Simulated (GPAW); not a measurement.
Several settings converged on TiB2 (P6mm, 3 atoms in the cell)

```yaml
crystal:
  lattice:
    - [1.50743, -2.61094, 0.00000]
    - [1.50743, 2.61094, 0.00000]
    - [0.00000, 0.00000, 3.21385]
  atoms:
    - { symbol: Ti, position: [0.00000, 0.00000, 0.01556] }
    - { symbol: B, position: [0.33333, 0.66667, 0.50000] }
    - { symbol: B, position: [0.66667, 0.33333, 0.50000] }
```

Base method: PBE, GPAW PAW datasets PBE (gpaw-data 1.0.1) (plane waves; GPAW).

Base settings: mode = pw; ecut = 900 eV; xc = PBE; kpts = 6 6 5; mesh shift (steps) = 0 0 0; occupations.name = fermi-dirac; occupations.width = 0.1 eV; nbands = -7; convergence.forces = 0.001 eV/Å; symmetry.symmorphic = false.

The count of work is k-points × plane waves × bands × iterations; it is no time. Core times come from one kind of shared machine, to one figure; runs under 30 s give none.

**The k-point mesh**

The second cell is the first with its lattice scaled by 0.98.

Only quantities that move along the ladder and can be compared are tabulated.

```csv
kpts,free energy less the last step's (meV/atom),energy of the compressed cell less the first (meV/atom),largest difference of a force vector from the last step's (eV/Å),count of work / last
2 2 2,212.31,50.03,1.573,0.037
3 3 3,-26.18,40.44,0.071,0.053
4 4 4,6.38,44.01,0.068,0.094
5 5 5,5.79,44.08,0.017,0.13
6 6 5,11.54,44.49,0.052,0.15
7 7 6,1.59,43.71,0.030,0.25
13 13 11,0.00,43.67,0.000,1.0
```

Coarsest kpts that holds the forces within 0.02 eV/Å: not settled: the last two steps still differ by 0.030 eV/Å, over half the tolerance, so the ladder does not show it.

Coarsest kpts that holds the free energy within 5 meV/atom of the last step, with all finer ones: 7 7 6, at 0.25 of the last step's count of work; the step before is off by 12 meV/atom.

Coarsest kpts that holds the energy of the compressed cell less the first within 2 meV/atom of the last step, with all finer ones: 4 4 4, at 0.094 of the last step's count of work; the step before is off by 3.2 meV/atom.

Two neighbours can agree and both be off: 4 4 4 and 5 5 5 differ by 0.60 meV/atom in the free energy, yet lie about 5.8 meV/atom from the last step.

**The k-point mesh at a smearing width of 0.3 eV**

In this ladder: occupations.width = 0.3 eV.

Only quantities that move along the ladder and can be compared are tabulated.

| kpts | free energy less the last step's (meV/atom) | largest difference of a force vector from the last step's (eV/Å) | count of work / last | core time / last (rough) |
|---|---|---|---|---|
| 5 5 4 | 6.53 | 0.033 | 0.055 | – |
| 8 8 6 | 0.24 | 0.003 | 0.10 | 0.1 |
| 11 11 9 | 0.04 | 0.001 | 0.20 | 0.2 |
| 17 17 14 | 0.00 | 0.001 | 0.67 | 0.6 |
| 20 20 16 | 0.00 | 0.000 | 1.0 | 1 |

Coarsest kpts that holds the forces within 0.02 eV/Å of the last step, with all finer ones: 8 8 6, at 0.10 of the last step's count of work and about 0.1 of the last step's time; the step before is off by 0.033 eV/Å.

Coarsest kpts that holds the free energy within 0.5 meV/atom of the last step, with all finer ones: 8 8 6, at 0.10 of the last step's count of work and about 0.1 of the last step's time; the step before is off by 6.5 meV/atom.

**The width of cold smearing**

In this ladder: kpts = 10 10 8; occupations.name = marzari-vanderbilt.

Narrow widths need finer meshes than wide ones, so the last steps can hold mesh noise.

Only quantities that move along the ladder and can be compared are tabulated; pressure and forces are left out, as mesh noise rules them at narrow widths.

```csv
occupations.width,free energy less the last step's (meV/atom)
1 eV,7.02
0.5 eV,-1.72
0.3 eV,-1.23
0.1 eV,0.00
```

Widest occupations.width that holds the free energy within 5 meV/atom of the last step, with all finer ones: 0.5 eV; the step before is off by 7.0 meV/atom.

On the base run: the starting cell has typed, rounded lattice constants, without a prior relaxation at this level. Its lattice was rescaled by up to half a per cent. One atom was moved a little off its site on purpose. Spin polarisation is off. Without a gap this mesh is coarse (it stands for a supercell whose shortest vector is 16 Å).

Left out of this page: 2 runs of the series outside the window shown, repeating another row's setting, or not comparable.
